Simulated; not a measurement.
```xyz
38
Lattice="3.8669 -0.0005 -0.0855 3.8667 5.4694 -0.1277 -3.1871 -2.4923 27.6796" Properties=species:S:1:pos:R:3 pbc="T T T"
Si     2.4474     2.7038     2.7597
Si     4.2369     4.2287     2.7068
Si     1.3377     0.7041     0.1127
Si     3.3029     0.7209     1.4468
Si     2.4704     2.8071     6.7214
Si     4.4053     4.1802     6.6654
Si     0.4969     0.0447     4.8392
Si     2.4203     1.4456     4.7857
Si     2.5659     2.8433    10.5829
Si     4.4976     4.2006    10.5275
Si     0.5850     0.0876     8.7168
Si     2.5178     1.4582     8.6639
Si     2.6102     2.8731    14.3881
Si     4.6416     4.2427    14.3288
Si     0.6716     0.1359    12.5516
Si     2.6174     1.4735    12.5054
La    -0.1426     0.8708    17.3711
Al     1.7773     3.6016    17.2530
O      2.1271     2.2196    15.8807
O      1.3324    -0.5320    15.9008
O      3.7153     3.5906    17.3973
La    -0.0962    -1.8540    19.9811
Al     1.8414     0.8821    19.9386
O      1.8470    -0.4374    18.5428
O      1.7711     2.2154    18.5583
O     -0.0930     0.8819    19.9499
La    -0.0309     0.9043    22.7044
Al    -1.9659    -1.8326    22.6878
O      1.8753     2.2523    21.2554
O      1.8668    -0.5001    21.2464
O     -0.0312    -1.8324    22.6888
La     0.0259    -1.8107    25.2084
Al     1.9640     0.9290    25.3835
O      1.9253    -0.4513    23.9431
O      1.9390     2.3015    23.9431
O      0.0261     0.9244    25.2205
O      1.9289     2.4086    26.5954
O      2.0504    -0.5425    26.6010
```

The first 16 atoms are the substrate (Si), the rest the film (LaAlO3-c).

Calculation: PBE (plane waves to 420 eV, PAW). Spin–orbit coupling is left out; PBE gaps are too small against experiment. Its k-point mesh 7×4×1, Fermi–Dirac width 0.05 eV.

Problem. Describe the bonding at the interfaces, and give the slope of the mean potential energy in the substrate.

Solution. A periodic stack without vacuum, cubic LaAlO3 (1 1 0) on silicon (1 1 0) (film strained to the substrate, faces as cut): substrate slab Si16, film La4Al4O14, surface cells [[0, -1], [1, -1]] and [[1, 0], [1, 1]], film strained by +1.5 and +1.5 %, faces Si/Si and O/O as cut (like faces can put a slab off its formula).
| Quantity | Value |
|---|---|
| interface area | 21.2 Å² |
| period | 27.58 Å |
| gaps between the outermost planes at the two interfaces | 1.46 and 1.08 Å |
| La–Si contacts across the interfaces within 1.22 times the sum of covalent radii | 4, mean 3.45 Å |
| O–Si contacts across the interfaces within 1.22 times the sum of covalent radii | 4, mean 1.68 Å |
| spin-polarised check at this geometry | falls back to no moment |
| slope of the mean potential energy in the substrate | -4.0 MV/cm × e |
